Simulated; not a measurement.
Relaxation of the outer planes of the (11-21) surface of TiB2 in its 1x1 cell (cut with top plane Ti, bottom plane Ti), outermost plane spacing 0.69 Å in the ideal cut (one of several cuts of this face), with 1 Ti a cell over the bulk's ratio.

These are PBE (plane waves to 420 eV, PAW) values and carry that method's errors.

Model: 22-atom slab, B14Ti8, 9.6 Å thick at the start (thin: gaps and levels are the slab's own), 9x9x1 mesh, Fermi-Dirac 0.1 eV, dipole correction, all atoms relaxed; held to the start's symmetry, so lower structures may exist; no spin, no spin-orbit, no U.

| plane | atoms | bulk spacing to the next (Å) | relaxed spacing (Å) | change (%) | rumpling (Å) |
|---|---|---|---|---|---|
| 1 | Ti | 0.686 | … | … | 0.00 |
| 2 | 2 B | 0.686 | 0.686 | 0.0 | 0.00 |

### Question
What belongs in the gaps?

### Answer

- 1, relaxed spacing (Å): 0.552
- 1, change (%): -19.6
